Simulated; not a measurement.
**CdI2 (P6₃mc, No. 186; start mp-28248; the 4H polytype, a known form of layered CdI2): equilibrium lattice constant a by level of theory**

No measured value is used here.

| level (code) | value (Å) |
|---|---|
| LDA | 4.164 |
| PBE | 4.330 |
| PBEsol | 4.221 |
| PBE-D3(BJ) | 4.242 |
| PBE-D4 | 4.239 |

LDA, PBE, PBEsol, PBE-D3(BJ), PBE-D4: the relaxation could not lower the start's symmetry, so the cell can be a saddle point above a distorted one. The program's density-functional and Hartree–Fock values are scalar-relativistic unless marked +SOC, with PAW data made under PBE.

The start named mp-28248 is a Materials Project structure.

The program is an electronic-structure code.
